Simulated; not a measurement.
# ZrAu2 (I4/mmm, No. 139; structure not from a measured cell): c axis length by level of theory

No measured value is used here.

Q: Put these levels in order of the c axis length that they give for ZrAu2 (I4/mmm, No. 139; structure not from a measured cell), smallest first: LDA, PBE, PBEsol.

A: LDA (8.657 Å), PBEsol (8.732 Å), PBE (8.851 Å)

Density-functional levels without +SOC have no spin–orbit coupling. LDA, PBEsol, PBE: the relaxation could not lower the start's symmetry, so the cell can be a saddle point above a distorted one. The program's density-functional and Hartree–Fock values are scalar-relativistic unless marked +SOC, with PAW data made under PBE.
